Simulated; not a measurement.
Base system: BaTe in the rock salt structure (space group Fm-3m, No. 225; a = 7.0644 Å). Axes: x, y, z lie along the cube axes.

All numbers come from PBE/PAW, no SOC.

Before the change:

| Quantity | Value |
|---|---|
| Valley order | X along ⟨100⟩ 1.66 eV; Γ 2.87 eV |
| Shortest interatomic distance | 6.675 bohr |

Now apply this change: the cell is stretched by 0.50 % along z with no lateral relaxation, atoms relaxed at fixed cell.

**Question.** What happens to the valley order?

**Answer.** The valley order (the lowest conduction-band minima on the path, energy above the VBM, named in the base's zone) goes from X along ⟨100⟩ 1.66 eV; Γ 2.87 eV to X along [100] 1.66 eV; X along [001] 1.66 eV; Γ 2.85 eV.

**Question.** Predict the new stress.

**Answer.** The stress (xx, yy, zz, yz, xz, xy; compression positive) is (-0.05, -0.05, -0.32, 0.00, 0.00, 0.00) GPa.

**Question.** Predict the new shortest interatomic distance.

**Answer.** The shortest interatomic distance stays 6.675 bohr.

With Te present, leaving out spin-orbit coupling can change the band edges. The levels and masses belong to the bands next to the band gap. The cells carry an imposed strain or load. Whether these cells are dynamically stable was not tested.
